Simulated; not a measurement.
Cost and accuracy: interaction energy of the frozen layers of InTe on InTe (facing atoms over hollows or bridges; InTe a predicted or substrate-bound sheet, here free), by k-point mesh

Single points on one relaxed geometry. Cost is the processor time of all runs that the value needs, as a ratio to the cheapest row; the runs were made on one class of machine, shared with other work, so the ratios are rough and given to one figure. Meshes are listed for each cell used.

Method: PBE+D3(BJ) (plane waves to 420 eV, PAW). Scalar-relativistic, without spin–orbit coupling. A dipole correction is on.

| setting | relative cost | interaction energy of the frozen layers (meV/Å²) |
|---|---|---|
| 3×3×1 | 1 | -21.50 |
| 4×4×1 | 1 | -19.46 |
| 6×6×1 | 2 | -18.66 |
| 9×9×1 | 3 | -18.57 |
| 12×12×1 | 5 | -18.57 |
| 18×18×1 | 9 | -18.57 |
| 24×24×1 | 20 | -18.57 |

The reference row is 24×24×1. Every row stays within 0.50 meV/Å² of the reference from 6×6×1 on (miss -0.09 meV/Å²), at a relative cost of 2 against 20.
